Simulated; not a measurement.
**SiS2 (Ibam, No. 72)**

The numbers are results of r²SCAN+rVV10 (PAW), not measurements.

Settings: plane-wave cutoff 560 eV, 8×8×8 k mesh, Fermi–Dirac smearing 0.01 eV, scalar-relativistic PAW data made under PBE.

Cell (relaxed at this level):

```xyz
6
Lattice="-2.7733 4.7651 2.7628 2.7733 -4.7651 2.7628 2.7733 4.7651 -2.7628" Properties=species:S:1:pos:R:3 pbc="T T T"
S      1.1685     1.1302     0.0000
S      1.6049     3.6348     2.7628
S      1.6049     5.8953     0.0000
S      1.1685    -1.1302     2.7628
Si     0.0000     0.0000     4.1441
Si     0.0000     0.0000     1.3814
```

- band gap = 3.14 eV (on the SCF k mesh)
- direct gap at Γ = 4.37 eV

Static lattice: no zero-point or thermal effects.

The program is a code for electronic structure.
